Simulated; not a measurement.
# Pb_Ge in germanium

Method: PBE, PAW (plane waves to 420 eV). Cell and caveats: 216-site cell; relaxed at Γ only, then energy at 2×2×2 shifted k-points, where forces of up to 0.07 eV/Å remain; start: the Ge site; no spin–orbit coupling; the functional closes the host's gap; not converged in cell size.

Neighbours after relaxation, in Å: of the Pb atom: Ge 2.68, Ge 2.68, Ge 2.68, Ge 2.69.

Formation energies E_f are those of the neutral cell. Chemical conditions: host crystal and elements as references (Δμ(Ge) = 0.00 eV, Δμ(Pb) = 0.00 eV; Pb taken from its element, since no compound that bounds it was computed at this level; only phases computed here count, gases as isolated molecules at 0 K). Reference phases: Ge: germanium, Pb: fcc Pb.

| charge | moment (μB) | point group | largest move off a lattice site (Å) | E_f, host crystal and elements as references (eV) |
|---|---|---|---|---|
| 0 | not spin-polarised | Td | 0.20 | 0.93 |

Point groups are those of the whole cell at tolerances of 0.03 and 0.1 Å ("near" where only the looser one holds); none is given for unsettled states.

All states together cost roughly 6 core-hours.
